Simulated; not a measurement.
Starting structure for the (210) surface of alpha gallium in its 1x1 cell, outermost plane spacing 0.41 Å in the ideal cut.

```xyz
40
Lattice="4.5846 0.0000 0.0000 0.0000 16.1418 0.0000 0.0000 0.0000 26.5000" Properties=species:S:1:pos:R:3 pbc="T T T"
Ga     0.3771     3.2000     8.1053
Ga     1.9152    11.2709     8.1053
Ga     2.6694     1.8093     8.5167
Ga     4.2075     9.8802     8.5167
Ga     0.3771     7.5601     9.2029
Ga     1.9152    15.6310     9.2029
Ga     2.6694     6.1694     9.6142
Ga     4.2075    14.2403     9.6142
Ga     0.3771    11.9201    10.3005
Ga     1.9152     3.8492    10.3005
Ga     2.6694    10.5295    10.7118
Ga     4.2075     2.4586    10.7118
Ga     0.3771     0.1384    11.3980
Ga     1.9152     8.2093    11.3980
Ga     2.6694    14.8895    11.8093
Ga     4.2075     6.8187    11.8093
Ga     0.3771     4.4985    12.4956
Ga     1.9152    12.5694    12.4956
Ga     2.6694     3.1078    12.9069
Ga     4.2075    11.1787    12.9069
Ga     0.3771     8.8586    13.5931
Ga     1.9152     0.7877    13.5931
Ga     2.6694     7.4679    14.0044
Ga     4.2075    15.5388    14.0044
Ga     0.3771    13.2186    14.6907
Ga     1.9152     5.1477    14.6907
Ga     2.6694    11.8280    15.1020
Ga     4.2075     3.7571    15.1020
Ga     0.3771     1.4369    15.7882
Ga     1.9152     9.5078    15.7882
Ga     2.6694     0.0463    16.1995
Ga     4.2075     8.1172    16.1995
Ga     0.3771     5.7970    16.8858
Ga     1.9152    13.8679    16.8858
Ga     2.6694     4.4063    17.2971
Ga     4.2075    12.4772    17.2971
Ga     0.3771    10.1571    17.9833
Ga     1.9152     2.0862    17.9833
Ga     2.6694     8.7664    18.3947
Ga     4.2075     0.6955    18.3947
```

All values below come from PBE (plane waves to 420 eV, PAW).

Slab: 40 atoms, 10.3 Å thick at the start (thin: gaps and levels are the slab's own); k 8x3x1, smearing 0.1 eV, dipole-corrected; all atoms relaxed; start symmetry kept, larger cells not searched; no spin, no spin-orbit, no U.

**Question.** Which atoms move most when this structure relaxes, how far, and what energy is gained?

**Answer.** the energy falls by 0.90 eV. Moves over a fifth of the largest (Å, atoms counted from 1):

```csv
atom,Δx,Δy,Δz
Ga1,0.35,-0.86,0.14
Ga2,-0.35,-0.86,0.14
Ga39,0.35,0.86,-0.14
Ga40,-0.35,0.86,-0.14
Ga3,0.35,-0.33,0.32
Ga4,-0.35,-0.33,0.32
Ga37,0.35,0.33,-0.32
Ga38,-0.35,0.33,-0.32
Ga5,0.07,-0.29,-0.09
Ga6,-0.07,-0.29,-0.09
Ga35,0.07,0.29,0.09
Ga36,-0.07,0.29,0.09
Ga11,-0.15,0.08,0.23
Ga12,0.15,0.08,0.23
Ga29,-0.15,-0.08,-0.23
Ga30,0.15,-0.08,-0.23
```

Path of the relaxation:

| step | E − E_final (eV) | largest force component (eV/Å) |
|---|---|---|
| 1 | 0.899 | 0.586 |
| 2 | 0.460 | 0.229 |
| 3 | 0.228 | 0.134 |
| 4 | 0.119 | 0.067 |
| 5 | 0.050 | 0.055 |
| 6 | 0.023 | 0.056 |
| 7 | 0.003 | 0.027 |
| 8 | 0.000 | 0.016 |
